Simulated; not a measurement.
Base system: AlN in the zinc blende structure (space group F-43m, No. 216; a = 4.3777 Å).

Calculations: unnamed code, PBEsol, PAW, cutoff 420 eV, spin-orbit coupling left out.

Strains are applied to the cell and any free atomic positions relax.

One change was made to it. Results:

The electron mass stays 0.52 mₑ along k, 0.32 mₑ across (at X); the energy rises by 6.1 meV/atom.

**Question.** Name the change that was made.
(A) isotropic strain −2.00 %
(B) isotropic strain −1.00 %
(C) isotropic strain −2.50 %
(D) isotropic strain +0.50 %

**Answer.** B, isotropic strain −1.00 %. The energy decides: for small strains about the relaxed cell it rises roughly with the square of the strain, so the larger compressions would cost much more and the small expansion much less. The electron mass hardly responds and can't tell these strains apart.

The levels and masses belong to the bands next to the band gap. Effective masses come from finite differences of ±0.01 Å⁻¹. Along k means along the line from Γ to the band edge. Whether these cells are dynamically stable was not tested. This is not the structure that AlN has at room temperature and ambient pressure.
